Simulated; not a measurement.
## How far PBE and r2SCAN part for BeSe, tensor shear ε_yz = −0.77 %

Start from BeSe in the zinc blende structure (space group F-43m, No. 216; a = 5.1778 Å). Axes: x, y, z lie along the cube axes.

(Cell as relaxed with PBE.)

Levels (PAW): PBE (420 eV, spin-orbit coupling left out); r2SCAN (500 eV, scalar-relativistic without spin-orbit coupling).

Each level relaxes its own structure.

```
base                        PBE      r2SCAN
-------------------  ----------  ----------
volume per atom        17.35 Å³    17.19 Å³
lattice parameter a  9.785 bohr  9.754 bohr
band gap                2.67 eV     3.12 eV
```

It is then changed as follows: a pure shear with ε_yz = ε_zy = -0.0077, atoms relaxed at fixed cell.

```tsv
quantity	PBE	r2SCAN
stress (xx, yy, zz, yz, xz, xy; compression positive)	(0.00, 0.02, 0.02, 1.02, 0.00, 0.00) GPa	(withheld)
band gap	2.61 eV	(withheld)
energy relative to the base (free energy F)	+0.8 meV/atom	(withheld)
```

**Question.** What does r2SCAN give?

**Answer.** 
- stress (xx, yy, zz, yz, xz, xy; compression positive), r2SCAN: (0.01, 0.03, 0.03, 1.09, 0.00, 0.00) GPa
- band gap, r2SCAN: 3.06 eV
- energy relative to the base (free energy F), r2SCAN: +0.9 meV/atom

PBE's band gap lies 0.45 eV below r2SCAN's. Neither level is exact; r2SCAN is the comparison here, not a measurement.

The cells carry an imposed strain or load. No phonon test of stability was made.
